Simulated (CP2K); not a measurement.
```
Ta2O5
1.0
    3.70041     0.00000     0.00000
    0.00000     3.89209     0.00000
    0.00000     0.00000     6.52675
Ta O
2 5
Cartesian
  1.85021   0.00000   3.26337
  0.00000   0.00000   0.00000
  1.85021   1.94605   3.26337
  0.00000   0.00000   4.43597
  0.00000   0.00000   2.09078
  0.00000   1.94605   0.00000
  1.85021   0.00000   0.00000
```

Computed with rev-vdW-DF2, GPW, DZVP-MOLOPT-SR-GTH basis, GTH-PBE potentials (GTH_POTENTIALS) in CP2K.

The set-up and first iterations of a CP2K log for Ta2O5 (Pmmm, 7 atoms in the cell):

```
 GLOBAL| Method name                                                        CP2K
 GLOBAL| Project name                                                        run
 GLOBAL| Run type                                                   ENERGY_FORCE

 TOTAL NUMBERS AND MAXIMUM NUMBERS

  Total number of            - Atomic kinds:                                   2
                             - Atoms:                                          7
                             - Shell sets:                                     7
                             - Shells:                                        41
                             - Primitive Cartesian functions:                 37
                             - Cartesian basis functions:                    132
                             - Spherical basis functions:                    117

  Maximum angular momentum of- Orbital basis functions:                        3
   [... lines left out ...]
                        max_diis:                                              4
                        eps_scf:                                        1.00E-06
                        eps_diis:                                       1.00E-01
                        eps_eigval:                                     1.00E-05
                        level_shift [a.u.]:                             0.000000
                        added MOs                                        10    0
                        Mixing method:                            BROYDEN_MIXING
                                                charge density mixing in g-space
                        Smear method:                                   GAUSSIAN
                        Smearing width (sigma) [a.u.]:                  1.84E-03
                        Accuracy threshold:                             1.00E-10
                        No outer SCF

 Extrapolation method: initial_guess

 Number of electrons:                                                         56
 Number of occupied orbitals:                                                 28
 Number of molecular orbitals:                                                38

 Number of orbital functions:                                                117
 Number of independent orbital functions:                                    117
 SCF WAVEFUNCTION OPTIMIZATION

  Step     Update method      Time    Convergence         Total energy    Change
     1 NoMix/Diag. 0.20E+00      -     2.06054290      -197.2440084616 -1.97E+02
     2 Broy./Diag. 0.20E+00      -     0.12976277      -189.3316873335  7.91E+00
     3 Broy./Diag. 0.20E+00      -     0.32097763      -194.4467873698 -5.12E+00
     4 Broy./Diag. 0.20E+00      -     0.08461596      -198.6474477829 -4.20E+00
     5 Broy./Diag. 0.20E+00      -     0.09273740      -196.4379142941  2.21E+00
     6 Broy./Diag. 0.20E+00      -     0.02001627      -197.1801800297 -7.42E-01
```

**Question.** Will this run converge, and how will it end?

**Answer.** The run ended unconverged after 100 iterations. It gives no final result for the task that was set. The log goes on:

```
   [... 90 lines left out ...]
    97 Broy./Diag. 0.20E+00      -     0.00000761      -197.0998721774 -1.58E-07
    98 Broy./Diag. 0.20E+00      -     0.00000688      -197.0998722443 -6.69E-08
    99 Broy./Diag. 0.20E+00      -     0.00000198      -197.0998722979 -5.36E-08
   100 Broy./Diag. 0.20E+00      -     0.00000655      -197.0998723470 -4.91E-08
  Leaving inner SCF loop after reaching   100 steps.

  Overlap energy of the core charge distribution:               0.00000036814004
  Self energy of the core charge distribution:               -380.99110743057764
  Core Hamiltonian energy:                                     95.98317441473624
  Hartree energy:                                             119.22625590079525
  Exchange-correlation energy:                                -31.64794850744559
  Dispersion energy:                                            0.32975292213927
  Smearing free energy correction:                             -0.00000001476665
  Fermi energy:                                                 0.21424234759427

  Total energy:                                              -197.09987234697724
  Total energy (extrapolated to sigma->0):                   -197.09987233959390

 *******************************************************************************
   [... lines left out ...]
 * /| |                                                                        *
 * / \                                                            qs_scf.F:702 *
 *******************************************************************************

 ===== Routine Calling Stack =====

            4 scf_env_do_scf
            3 qs_energies
            2 qs_forces
            1 CP2K
Abort(1) on node 0 (rank 0 in comm 0): application called MPI_Abort(MPI_COMM_WORLD, 1) - process 0
```

The starting cell comes from a database of computed structures (which also holds hypothetical and non-ambient phases and stackings), without a prior relaxation at this level. Values carry the incompleteness of an atom-centred basis. The potentials were made for another functional than the one used.

The run was DFT rev-vdW-DF2, GPW, DZVP-MOLOPT-SR-GTH basis, GTH-PBE potentials (GTH_POTENTIALS). Main settings of its input:

| key | value |
|---|---|
| CUTOFF | 500 Ry |
| REL_CUTOFF | 50 Ry |
| SMEAR/METHOD | GAUSSIAN |
| SIGMA | 0.05 eV |
| KPOINTS/SCHEME | MONKHORST-PACK 9 9 5 |
| XC_FUNCTIONAL | GGA_X_B86_R + PW92 |
| NON_LOCAL/CUTOFF | 100 Ry |
| Ta/BASIS_SET | DZVP-MOLOPT-SR-GTH-q13 |
| Ta/POTENTIAL | GTH-PBE-q13 |
| O/BASIS_SET | DZVP-MOLOPT-SR-GTH-q6 |
| O/POTENTIAL | GTH-PBE-q6 |
| METHOD | GPW |
